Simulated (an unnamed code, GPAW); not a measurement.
An unnamed-code input for a self-consistent single point of TaN (P6/mmm, 6 atoms in the cell) (DFT, PBEsol+U, plane waves, PAW files made with PBE):

Unnamed-code input:
```yaml
crystal:
  lattice:
    - [5.276834, 0.000000, 0.000000]
    - [-2.638417, 4.569873, 0.000000]
    - [0.000000, 0.000000, 2.938911]
  atoms:
    - { symbol: Ta, position: [0.000000, 0.000000, 0.000000] }
    - { symbol: Ta, position: [0.666667, 0.333333, 0.500000] }
    - { symbol: Ta, position: [0.333333, 0.666667, 0.500000] }
    - { symbol: N, position: [0.000000, 0.500000, 0.000000] }
    - { symbol: N, position: [0.500000, 0.000000, 0.000000] }
    - { symbol: N, position: [0.500000, 0.500000, 0.000000] }
basis:
  ecutwfc: 420.0
kpoints:
  mp_grid: { grid: [6, 6, 9] }
hamiltonian:
  xc: pbesol
  pseudopotentials: { paw: { folder: ./paw }, kind: paw }
  hubbard:
    sites:
      - { species: Ta, l: d, u_eff: 3.0 }
    projectors: ortho-atomic
scf:
  occupations: { method: gaussian, width: 0.1 }
output:
  forces: true
  eigenvalues: true
  stress: true
```

Question: Translate this input to GPAW.

Answer: One input that does it (others would too):

```python
from ase import Atoms
from ase.units import GPa
from gpaw import GPAW, PW

atoms = Atoms(['Ta', 'Ta', 'Ta', 'N', 'N', 'N'],
              cell=[[5.276834, 0.000000, 0.000000],
                    [-2.638417, 4.569873, 0.000000],
                    [0.000000, 0.000000, 2.938911]],
              scaled_positions=[[0.000000, 0.000000, 0.000000],
                                [0.666667, 0.333333, 0.500000],
                                [0.333333, 0.666667, 0.500000],
                                [0.000000, 0.500000, 0.000000],
                                [0.500000, 0.000000, 0.000000],
                                [0.500000, 0.500000, 0.000000]],
              pbc=True)

calc = GPAW(mode=PW(950),
            xc='PBEsol',
            setups={'Ta': ':d,3.0'},
            kpts={'size': (6, 6, 9), 'gamma': True},
            occupations={'name': 'methfessel-paxton', 'width': 0.1, 'order': 0},
            nbands=-10,
            symmetry={'symmorphic': False, 'tolerance': 0.0005},
            maxiter=150,
            txt='-')

atoms.calc = calc

energy = atoms.get_potential_energy()
print('Energy (eV):', round(energy, 6))
forces = atoms.get_forces()
print('Forces (eV/Ang):')
print(forces.round(5))
stress = atoms.get_stress()
print('Stress (GPa, Voigt):', (stress / GPa).round(4))
```

Basis, cutoffs, solver keys and any potentials are the target program's own. So are the Hubbard projectors: GPAW applies U to occupations from its PAW projections inside the atomic spheres, not to ortho-atomic orbitals, so the same U needn't have the same effect. This input uses DFT PBEsol+U, plane waves, GPAW PAW datasets PBEsol (made by gpaw-setup).

The starting cell comes from a database of computed structures (which also holds hypothetical and non-ambient phases and stackings), without a prior relaxation at this level. Its lattice was rescaled by a random factor within 2.5 % of one.
